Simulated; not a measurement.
WS2: W vacancy

Take a 12-atom supercell of WS$_{2}$ in the 2H-MoS2 type structure (space group P6_3/mmc, No. 194; a = 3.1543 Å, c = 12.1409 Å; layered, stacked along the Cartesian z axis) at its relaxed geometry as the base.

It is then changed as follows: one W atom is removed, atoms relaxed at fixed cell, starting from a slightly rattled geometry.

The values are results of PBE-D3(BJ) (plane waves to 420 eV, PAW, no spin-orbit coupling), earlier PAW set, not measurements. k-mesh 5×8×2 (Γ-centred); smearing 0.01 eV (Fermi–Dirac).

The largest displacement of a host atom from its site in the perfect cell comes out as 0.78 Å, once the common drift of the undisturbed layer is taken out.

Final structure:

```
CELL_PARAMETERS angstrom
      4.73144    -2.73170     0.00000
      1.57715     2.73170     0.00000
      0.00000     0.00000    12.14086
ATOMIC_POSITIONS crystal
  W  0.35839 0.04284 0.23012
  W  0.16085 0.49869 0.75250
  W  0.66103 0.99787 0.75265
  S  0.82794 0.49661 0.62258
  S  0.32784 0.99955 0.62335
  S  0.09651 0.54651 0.14959
  S  0.64519 0.04002 0.10809
  S  0.29922 0.55856 0.38336
  S  0.64756 0.80910 0.37244
  S  0.82826 0.49843 0.88189
  S  0.32634 0.99851 0.88261
```

In so small a cell the defect repeats every few ångströms: this is an ordered compound, not a dilute defect. The defect cell was run spin-polarised and ends without a moment (0.0 μB); another magnetic solution may exist.

The program is a first-principles code.
